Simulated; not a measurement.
Take AgI in the rock salt structure (space group Fm-3m, No. 225; a = 6.1581 Å; a model cell, its experimental status unchecked) as the base.

(Cell as relaxed with PBE.)

Levels (PAW): PBE (420 eV, no spin-orbit coupling); PBEsol (420 eV, no spin-orbit coupling).

Each level relaxes its own structure.

```tsv
base	PBE	PBEsol
volume per atom	29.19 Å³	26.80 Å³
lattice parameter a	615.8 pm	598.5 pm
band gap	0.72 eV	0.38 eV
```

One thing is altered: cell and atoms relaxed at a pressure of 15 GPa.

```csv
quantity,PBE,PBEsol
lattice parameter a,570.1 pm,___
band gap,zero,___
```

Problem. Predict the PBEsol column.

Solution. 
- lattice parameter a, PBEsol: 561.5 pm
- band gap, PBEsol: zero

PBE's lattice parameter a lies 8.6 pm above PBEsol's (1.5 %); the two agree on the band gap. Neither level is exact; PBEsol is the comparison here, not a measurement.

The mesh was chosen for an insulator and is coarse for the gapless case. With I present, leaving out spin-orbit coupling can change the band edges. Load acts through the strain it causes; cell and atoms are relaxed under it. Stability against distortions was not tested. No other phases were tried under pressure. All final runs are without spin polarisation. Gaps under 0.05 eV, about the width of the smearing, are given as zero. This is not the structure that AgI has at room temperature and ambient pressure. The zero or small gap of AgI under pressure 15 GPa can change with the level of theory.
